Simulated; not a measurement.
We look at the surface energy of the AlRu(100) slab, the mean of its two faces. Reaction: 10 AlRu (CsCl type) → cell A.

Cell A: a slab of AlRu (CsCl type, Pm-3m) cut along (100), 20 atoms, square cell of 3.00 Å (9.0 Å²), symmetry P4mm within 0.02 Å, 28.2 Å thick under 16 Å of vacuum, in-plane vectors held at the crystal's; planes from bottom to top: (Ru | Al) × 10, its two faces unlike (dipole correction applied); all atoms within 0.5 Å of the crystal's sites, in a cell too small to show a reconstruction; spin state with PBE: run without spin, k-point mesh 15×15×1.
```yaml
crystal:
  lattice:
    - [3.00464, 0.00000, 0.00000]
    - [0.00000, 3.00464, 0.00000]
    - [0.00000, 0.00000, 44.54405]
  atoms:
    - { symbol: Al, position: [0.00000, 0.00000, 0.21399] }
    - { symbol: Ru, position: [0.50000, 0.50000, 0.18237] }
    - { symbol: Al, position: [0.00000, 0.00000, 0.28117] }
    - { symbol: Ru, position: [0.50000, 0.50000, 0.24713] }
    - { symbol: Al, position: [0.00000, 0.00000, 0.34821] }
    - { symbol: Ru, position: [0.50000, 0.50000, 0.31431] }
    - { symbol: Al, position: [0.00000, 0.00000, 0.41568] }
    - { symbol: Ru, position: [0.50000, 0.50000, 0.38199] }
    - { symbol: Al, position: [0.00000, 0.00000, 0.48314] }
    - { symbol: Ru, position: [0.50000, 0.50000, 0.44945] }
    - { symbol: Al, position: [0.00000, 0.00000, 0.55059] }
    - { symbol: Ru, position: [0.50000, 0.50000, 0.51683] }
    - { symbol: Al, position: [0.00000, 0.00000, 0.61807] }
    - { symbol: Ru, position: [0.50000, 0.50000, 0.58438] }
    - { symbol: Al, position: [0.00000, 0.00000, 0.68555] }
    - { symbol: Ru, position: [0.50000, 0.50000, 0.65179] }
    - { symbol: Al, position: [0.00000, 0.00000, 0.75247] }
    - { symbol: Ru, position: [0.50000, 0.50000, 0.71919] }
    - { symbol: Al, position: [0.00000, 0.00000, 0.81580] }
    - { symbol: Ru, position: [0.50000, 0.50000, 0.78788] }
```

Reference: AlRu (CsCl type, Pm-3m), 2 atoms in the cell, the relaxed perfect crystal repeated, atoms not moved again; spin state with PBE: run without spin, k-point mesh 15×15×15 on the run's own vectors.

All numbers come from an electronic-structure code, plane waves with PAW, the program's default PAW set, cutoff 420 eV, 500 eV for r2SCAN. The structures are at rest with PBE, within the held lattices; other levels are single points on them. Neutral cells; Fermi-Dirac smearing of at most 0.10 eV in the solids, energies taken to zero width. The lattices are those relaxed with PBE, so at other levels the solids can be strained, which adds to the spread. Larger cells are relaxed from a start prepared with the learned potential CHGNet till forces fall under 0.03 eV/Å, which some starts already meet. A dispersion term (D3(BJ), or D4 for r2SCAN) was computed beside these levels and is taken off wherever the name lacks it. Static lattices, no vibrational contributions. The structures are the rest points that the relaxations reached, not proven lowest. No correction for cell size.

Problem. What value does r2SCAN give?

Solution. 2.81 J/m², for 10 AlRu (CsCl type) → cell A.

Problem. List the value at the remaining levels and say how far they part.

Solution. 
```json
[
 {"Level": "PBE", "value (J/m²)": "2.65", "less r2SCAN": "-0.16"}
]
```

The levels shown span 0.16 J/m², from PBE (2.65) to r2SCAN (2.81).
